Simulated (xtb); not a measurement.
xtb 6.7.1, GFN2-xTB: Zn(Cl)(nacnac)(tmeda) (CC1=CC(C)=[N](C)->[Zn]2([Cl])([N]1C)<-[N](C)(C)CC[N]->2(C)C), 48 atoms. The geometry is a generated start, not checked to be a minimum at this level.

```json
{
 "run_flags": "--grad",
 "method": "GFN2-xTB",
 "--acc": "1 (default)",
 "--etemp (K)": "300 (default)",
 "basis_functions": "111",
 "valence_electrons": "110"
}
```

Charge 0 and multiplicity 1 are set for this test and not shown to be the ground state.

One run each on 1 thread. Values of broydamp tried: 0.02, 0.05, 0.1, 0.2, 0.4 (default), 0.6, 0.8, 1.

Predict the course of the SCC iterations along this series.

Fewest SCC iterations, within one of each other: 0.2 with 16, 0.4 (default) with 15, 0.6 with 15, 0.8 with 16, 1 with 16. The count rises to 24 at 0.02. All converge to one solution.

| broydamp | SCC iterations | end |
|---|---|---|
| 0.02 | 24 | same solution |
| 0.05 | 22 | same solution |
| 0.1 | 19 | same solution |
| 0.2 | 16 | same solution |
| 0.4 (default) | 15 | same solution |
| 0.6 | 15 | same solution |
| 0.8 | 16 | same solution |
| 1 | 16 | same solution |
